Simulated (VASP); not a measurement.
**IrO2: energy against strain**

IrO2 (rutile, P4_2/mnm, 10.608 Å³/atom and stress up to 0.16 GPa in the relaxed cell, c along z) under an equal strain ε along x and y, with z held. PBEsol in VASP (plane waves, PAW), 600 eV, 10×10×14 Γ-centred mesh, Methfessel-Paxton smearing 0.10 eV; ions are relaxed, or left where forces stay under 0.02 eV/Å, within the symmetry of each cell.

Here s stands for strain and y for E less E0.

```csv
strain (%),E less E0 (meV/atom)
-1.50,9.89
-1.00,4.42
-0.50,1.15
0.00,0.00
1.00,3.69
1.50,8.38
3.00,?
```

Task: Fit y against s with a parabola, and predict the withheld value at s = 3.00.

Result: Least squares gives y = -0.037 - 0.4561·s + 4.0780·s². Residuals (row less fit): 0.067, -0.077, -0.061, 0.037, 0.105, -0.074; standard error 0.103 (degrees of freedom: 3). Twice the quadratic coefficient over the volume, 2 × 4.0780 meV × 10⁴ × 0.1602 / 10.608 Å³, is the elastic constants 2(C11 + C12) = about 1200 GPa. At the withheld row, y = -0.037 - 0.4561 × 3.0 + 4.0780 × 3.0² = 35.297 meV/atom. The calculation gives 32.90 meV/atom, 2.397 meV/atom below the prediction (7.3 % of the range of y in the table). The row lies outside the fitted rows, so this is an extrapolation. From the scatter of the fitted rows alone, a prediction at this place has a standard error of 0.407 meV/atom, so the miss is 5.9 times that.

A polynomial of degree 3 through the 11 other runs of the series gives 32.84 there, so most of the miss is curvature that the fit leaves out. In a metal these values are sensitive to mesh and smearing; energies are taken to zero smearing, stresses follow the free energy. The runs aren't spin-polarised. Spin-orbit coupling is left out, which can shift these values for the heavy elements here. Rows are the converged runs of the series near zero and its far end, less any whose ions stayed unrelaxed beside relaxed ones; series whose fitted rows scatter by over a few per cent of the range, as at a crossing or softening among them, aren't shown in this form. Most that stay on the fit to the last digits aren't either.
